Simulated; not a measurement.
A worked fit of the energy of slabs against their depth, with one run withheld: a (110) slab of AlN (cut from a parent of space group no. 216; 12 atoms in the cell)

```yaml
crystal:
  lattice:
    - [4.40190, 0.00000, 0.00000]
    - [0.00000, 3.11261, 0.00000]
    - [0.00000, 0.00000, 21.78149]
  atoms:
    - { symbol: Al, position: [0.00000, 0.75000, 0.39282] }
    - { symbol: Al, position: [0.50000, 0.25000, 0.32137] }
    - { symbol: Al, position: [0.00000, 0.75000, 0.53573] }
    - { symbol: Al, position: [0.50000, 0.25000, 0.46427] }
    - { symbol: Al, position: [0.00000, 0.75000, 0.67863] }
    - { symbol: Al, position: [0.50000, 0.25000, 0.60718] }
    - { symbol: N, position: [0.25000, 0.75000, 0.32137] }
    - { symbol: N, position: [0.75000, 0.25000, 0.39282] }
    - { symbol: N, position: [0.25000, 0.75000, 0.46427] }
    - { symbol: N, position: [0.75000, 0.25000, 0.53573] }
    - { symbol: N, position: [0.25000, 0.75000, 0.60718] }
    - { symbol: N, position: [0.75000, 0.25000, 0.67863] }
```
(The smallest cell of the table.)

Level of theory: PBEsol, default PAW files made with PBE (plane waves).

Base settings: basis.ecutwfc = 420 eV; kpoints.mp_grid.grid = 5 7 1; hamiltonian.xc = pbesol; hamiltonian.pseudopotentials = {kind: paw} (the program's default PAW files); scf.occupations.method = fermi_dirac; scf.occupations.width = 0.05 eV.

The starting cell has typed, rounded lattice constants, without a prior relaxation at this level. The slab is cut from that crystal, and its faces are unrelaxed. Its lattice was rescaled by up to half a per cent. Spin polarisation is off, though cut faces can carry moments; a gap of a slab can lie between surface states. Forces in the cell shown exceed 1 eV/Å.

Deep slabs follow E = 2Aγ + N·e, so a straight line through E against N gives the surface energy without a separate bulk run; a round N·e is taken off to keep the numbers short. The area A is 13.701 Å².

```
atoms N  E − N·(-452.813 eV) (eV)
-------  ------------------------
12                         3.4023
16                         2.8366
20                         2.2684
24                              ?
32                         0.5643
36                        -0.0044
```

Q: Fit the line to the 5 rows given and predict the withheld one.

A: Means: x̄ = 23.200, ȳ = 1.8134. Σ(x − x̄)(y − ȳ) = -60.88 and Σ(x − x̄)² = 428.8, so b = -0.1420 and a = ȳ − b·x̄ = 5.1078; γ = a/2A = 2.987 J/m² (unrelaxed) and e = -452.9550 eV per atom. The largest residual of the fitted rows is 0.0015. At x = 24 the line gives 1.6998 eV. The run gave 1.7002 eV, a miss of 0.0004 eV. The table is a window of a longer ladder. The rows were chosen because the form fits them, the withheld one included, so this shows the method and is no test of the form.

Left out of this page: 2 runs of the series outside the window shown, repeating another row's setting, or not comparable.

Keys are those of the program.
